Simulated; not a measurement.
The starting structures come from a database of crystals and need not be the phases stable at ambient conditions.

# Evanescent states of SrTaNO₂ (I4/mcm, not sure to be the ambient phase, 10 atoms a cell, 13.3 Å³ an atom, -7 GPa at this level) along the normal of (110)

The numbers are results of PBEsol (plane waves, PAW), not measurements.

No gap correction and no spin-orbit coupling.

Energies count from the valence-band top; κ is the least over a 6×6 mesh across the current.

```csv
E (eV),κ (1/Å),where
0.03,0.104,Γ
0.09,0.159,Γ
0.15,0.174,off Γ
0.21,0.176,off Γ
0.27,0.172,Γ
0.33,0.163,Γ
0.39,0.152,Γ
0.45,0.140,Γ
0.51,0.126,Γ
0.57,0.108,Γ
0.63,0.086,Γ
0.69,0.054,Γ
```

How thick must the barrier be to attenuate the transmission by 10^4 when the electrodes' Fermi level lies at 0.63 eV, and what attenuation does that film give at 0.39 eV?

d = 4 ln 10 / (2 × 0.086) = 53.5 Å. At 0.39 eV it gives 4 × 0.152/0.086 = 7.1 decades.
